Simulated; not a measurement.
## Unnamed-code run on Y2CN2O2 (P3m1, 7 atoms in the cell): self-consistent single point

Level of theory: PBEsol, default PAW files made with PBE (plane waves; the unnamed code).

Input:

Unnamed-code input:
```yaml
crystal:
  lattice:
    - [3.71748500, 0.00000000, 0.00000000]
    - [-1.85874200, 3.21943600, 0.00000000]
    - [0.00000000, 0.00000000, 8.20970400]
  atoms:
    - { symbol: Y, position: [0.33333300, 0.66666700, 0.68361000] }
    - { symbol: Y, position: [0.66666700, 0.33333300, 0.32248000] }
    - { symbol: C, position: [0.00000000, 0.00000000, 0.00000000] }
    - { symbol: N, position: [0.00000000, 0.00000000, 0.15015000] }
    - { symbol: N, position: [0.00000000, 0.00000000, 0.84985000] }
    - { symbol: O, position: [0.33333300, 0.66666700, 0.39666000] }
    - { symbol: O, position: [0.66666700, 0.33333300, 0.60334000] }
basis:
  ecutwfc: 30.9 Ry
kpoints:
  mp_grid: { grid: [8, 8, 3] }
hamiltonian:
  xc: pbesol
  pseudopotentials: { kind: paw }
scf:
  occupations: { method: fermi_dirac, width: 0.0007 Ry }
output:
  forces: true
  eigenvalues: true
  stress: true
```

Log, with long lists cut:

```
WARN the atoms were moved onto the symmetric positions of the space group found under crystal.symmetry.tolerance 1.0e-5 (fractional …
WARN dft: RAYON_NUM_THREADS=1 ignored (pool sized by the plan → 1); use --threads N
Pseudopotentials: kind: paw
Pseudopotential: Y, paw, valence charge 11
Pseudopotential: C, paw, valence charge 4
Pseudopotential: N, paw, valence charge 5
Pseudopotential: O, paw, valence charge 6
Crystal: 7 atoms, lattice volume = 98.255 Å³
Basis set: ecut = 420.4159175005146 eV, 1947 PW (Γ), exchange–correlation on 50×50×120 points (8 copies of the dense FFT grid, shifted against one another)
Bands: 31, of which v1, the nominal top of the filled ones, is band 24 counted from 1 (23 counted from 0)
Symmetry: 6 space group operations
Space group: P3m1 (ITA 156), of the structure as read, at distance tolerance 4.6e-5 Å
k-points: 25 of 192 (time reversal used)
PAW frozen core: Y, regenerated for the run's functional, and the local potential with it
PAW frozen core: C, regenerated for the run's functional, and the local potential with it
PAW frozen core: N, regenerated for the run's functional, and the local potential with it
PAW frozen core: O, regenerated for the run's functional, and the local potential with it
Initial density: superposition of atomic densities (neutral atoms: chi_scale 0, normalization atom), corrected by the library's trained network
Initial wavefunctions: pseudopotential atomic-orbital guess
Eigensolver: davidson
Functional: x = pbesol(κ = 0.804, μ = 0.12345679012345678), c = pbesol(β = 0.046)
SCF iter   1: F=—  HF=-9726.051423 eV  |F-HF|=—  |Δ(HF+E_count)|=         —  Δρ=1.20e-2  dr2=1.46e-1  ethr=1.77e-3  ⟨swp⟩=5.3  Hψ=3181  notcnv=0
all-band conjugate gradients solve this SCF's bands
preconditioner: auto → Resta (q_TF=auto, 2.421 Å⁻¹)
SCF iter   2: F=—  HF=-9726.015528 eV  |F-HF|=—  |Δ(HF+E_count)|=   3.59e-2  Δρ=3.33e-3  dr2=1.56e-2  ethr=3.04e-4  ⟨swp⟩=2.0  Hψ=1385  notcnv=0  defer=59
SCF iter   3: F=—  HF=-9726.013187 eV  |F-HF|=—  |Δ(HF+E_count)|=   2.34e-3  Δρ=1.36e-3  dr2=2.36e-3  ethr=3.24e-5  ⟨swp⟩=2.0  Hψ=1093  notcnv=0  defer=59
SCF iter   4: F=—  HF=-9726.013015 eV  |F-HF|=—  |Δ(HF+E_count)|=   1.73e-4  Δρ=5.76e-4  dr2=5.78e-4  ethr=4.92e-6  ⟨swp⟩=2.0  Hψ=1028  notcnv=0  defer=59
SCF iter   5: F=—  HF=-9726.012990 eV  |F-HF|=—  |Δ(HF+E_count)|=   2.50e-5  Δρ=2.01e-4  dr2=6.23e-5  ethr=1.20e-6  ⟨swp⟩=2.0  Hψ=1130  notcnv=0  defer=59
SCF iter   6: F=—  HF=-9726.012982 eV  |F-HF|=—  |Δ(HF+E_count)|=   8.18e-6  Δρ=7.53e-5  dr2=7.04e-6  ethr=1.30e-7  ⟨swp⟩=2.0  Hψ=1163  notcnv=0  defer=59
SCF iter   7: F=—  HF=-9726.012984 eV  |F-HF|=—  |Δ(HF+E_count)|=   2.22e-6  Δρ=3.40e-5  dr2=1.35e-6  ethr=1.47e-8  ⟨swp⟩=2.0  Hψ=1078  notcnv=0  defer=59
SCF iter   8: F=—  HF=-9726.012984 eV  |F-HF|=—  |Δ(HF+E_count)|=   3.58e-7  Δρ=1.24e-5  dr2=1.50e-7  ethr=2.82e-9  ⟨swp⟩=2.0  Hψ=1116  notcnv=0  defer=59
SCF iter   9: F=-9726.012984 eV  HF=-9726.012984 eV  |F-HF|=1.36e-8  |Δ(HF+E_count)|=   5.83e-8  Δρ=3.48e-6  dr2=1.02e-8  ethr=2.08e-10  ⟨swp⟩=10.0  Hψ=3022  notcnv=0
SCF 1 converged in 9 iterations: F = -9726.012984 eV  dr2 = 1.02e-8
SCF converged after 9 iterations
Free energy (F): -9726.012984 eV
Harris-Foulkes:  -9726.012984 eV  (|F-HF|=1.36e-8)
Internal energy: -9726.012984 eV  (E = F + TS)
E sigma→0 (E₀):  -9726.012984 eV
Fermi energy:    8.948187 eV
--- Per-component energies (eV) ---
  E_band       = -254.911140
  E_kinetic    = 1310.702234
  E_local      = -2851.723041  (includes V_loc(G=0)·N_el)
  E_nonlocal   = 319.294299
  E_hartree    = 994.347495
  E_xc         = -656.906055
  E_vxc        = -795.819938  (∫ρ·V_xc dr)
  E_paw        = -6192.178747  (= ΣΔE_a)
  E_vpaw       = -226.064655  (= ΣTr[D̂ρ^β])
  E_aug_tail   = 0.005077  (compensation charges beyond the density's cutoff)
  E_ewald      = -2649.999665
  E_core_change = 0.445420  (= ΣΔE_core)
  E_smearing   = -0.000000  (= −TS)
  E_closure    = 0.000000  (closes the sum)
  Σ components = -9726.012984   (vs F -9726.012984, Δ=0.00e0)
--- Forces (eV/Å), atoms counted from 1 ---
  atom   1  Y     -0.00000000     0.00000000    -0.91482989
  atom   2  Y      0.00000000     0.00000000     0.49311191
  atom   3  C      0.00000000    -0.00000000     0.39885475
  atom   4  N     -0.00000000    -0.00000000    -0.04415992
  atom   5  N      0.00000000     0.00000000    -0.23742858
  atom   6  O     -0.00000000    -0.00000000     0.03201618
  atom   7  O      0.00000000     0.00000000     0.27244768
  max |Σ_I F_I| component: 1.21e-5 eV/Å
--- Stress (GPa, compression-positive) ---
       -3.817292       0.000000      -0.000000
        0.000000      -3.817292       0.000000
       -0.000000       0.000000      -3.467134
  P = ⅓ Tr σ = -3.7006 GPa (-37.006 kbar)
  The stress holds the Pulay correction. Without it, at fixed plane waves, as pw.x and ABINIT print it: P = -4.1964 GPa
--- Band table (eV; the first three rows and the last of 25) ---
  k-point 0: bands = ["-33.0455", "-32.9221", "-13.7111", "-13.0234", "-12.9626", "-12.9626", "-12.8420", "-12.8420", "-10.3900", "-8.7836", "-8.6045", "-8.2467", "1.4486", "2.4544", "3.0528", "3.0528", "4.1290", "4.1290", "4.4041", "5.0785", [...]
  k-point 1: bands = ["-33.0455", "-32.9221", "-13.6977", "-13.0491", "-12.9626", "-12.9626", "-12.8419", "-12.8419", "-10.3202", "-8.9019", "-8.6949", "-8.0910", "1.4185", "2.4543", "2.9953", "2.9953", "4.3852", "4.3852", "4.4820", "4.8588", [...]
  k-point 2: bands = ["-33.0391", "-32.9164", "-13.7019", "-13.1286", "-12.9947", "-12.9805", "-12.9668", "-12.8577", "-10.3317", "-8.6297", "-8.5215", "-8.2690", "1.4205", "2.3465", "2.9157", "3.0436", "4.2155", "4.3023", "4.4620", "5.2018", [...]
  k-point 24: bands = ["-32.9970", "-32.8789", "-13.8530", "-13.7887", "-13.2959", "-13.1556", "-13.0730", "-12.9963", "-10.1635", "-8.2709", "-8.0033", "-7.9203", "1.6374", "2.1536", "2.4944", "2.7250", "4.2313", "4.6074", "4.7699", "5.3628", [...]
```

The run converged in 9 iterations.

The starting cell comes from a database of computed structures (which also holds hypothetical and non-ambient phases and stackings), without a prior relaxation at this level. Its lattice was rescaled by up to half a per cent. One atom was moved a little off its site on purpose. With a pressure of about -4 GPa the cell is away from its equilibrium volume at this level. The unnamed code's pressure includes its estimate of the finite-basis (Pulay) stress.
